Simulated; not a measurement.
## The (11-23) surface of hcp Mg in its 1x1 cell, outermost plane spacing 0.59 Å in the ideal cut

Level of theory: PBE (plane waves to 420 eV, PAW).

Slab: 18 atoms, 10.0 Å thick at the start (thin: gaps and levels are the slab's own); k 7x6x1, smearing 0.1 eV, dipole-corrected; all atoms relaxed; held to the start's symmetry, so lower structures may exist; no spin, no spin-orbit, no U.

surface energy (mean of both faces): 47 meV/Å²
surface energy before relaxation: 0.78 J/m²
work function of the top face: 3.51 eV
energy released by relaxation: 0.076 eV
cost: about 6 core-minutes (a rough figure)
